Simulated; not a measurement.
## WS2 with two functionals, tensor shear ε_xz = −0.29 %

Start from WS2 in the 2H-MoS2 type structure (space group P6_3/mmc, No. 194; a = 3.1543 Å, c = 12.1409 Å; layered, stacked along the Cartesian z axis). Axes: x lies along a and z along c of the hexagonal cell.

(Cell as relaxed with PBE-D3(BJ).)

Levels (PAW, earlier PAW set): PBE-D3(BJ) (420 eV, scalar-relativistic without spin-orbit coupling); r2SCAN+rVV10 (500 eV, scalar-relativistic without spin-orbit coupling).

Each level relaxes its own structure.

```csv
base,PBE-D3(BJ),r2SCAN+rVV10
volume per atom,17.44 Å³,18.12 Å³
lattice parameter a,5.961 bohr,5.991 bohr
band gap,0.88 eV,1.13 eV
```

Now apply this change: a pure shear with ε_xz = ε_zx = -0.0029; the atoms relax in the strained cell.

```csv
quantity,PBE-D3(BJ),r2SCAN+rVV10
"valence-band top at Γ (three highest levels, from the VBM)","0.00, -1.30, -1.42 eV","0.00, -1.17, -1.71 eV"
"stress (xx, yy, zz, yz, xz, xy; compression positive)","(0.00, 0.00, 0.00, 0.00, 0.12, 0.00) GPa","(0.00, 0.00, 0.00, 0.00, 0.09, 0.00) GPa"
band gap,0.89 eV,1.13 eV
hole mass (principal values),"0.55, 0.55, 0.89 mₑ (at Γ)","0.62, 0.62, 0.74 mₑ (at Γ)"
```

The conduction-band minimum between Γ and K was sampled at slightly different k-points before and after the shear, so a gap change of 0.01 eV is not resolved and should not be read as an effect of the strain.

In the sheared cell, PBE-D3(BJ)'s band gap lies 0.24 eV below r2SCAN+rVV10's. Neither level is exact; r2SCAN+rVV10 is the comparison here, not a measurement.

With W present, leaving out spin-orbit coupling can change the band edges. Masses are band curvatures over ±0.01 Å⁻¹ around the edge. Whether these cells are dynamically stable was not tested.
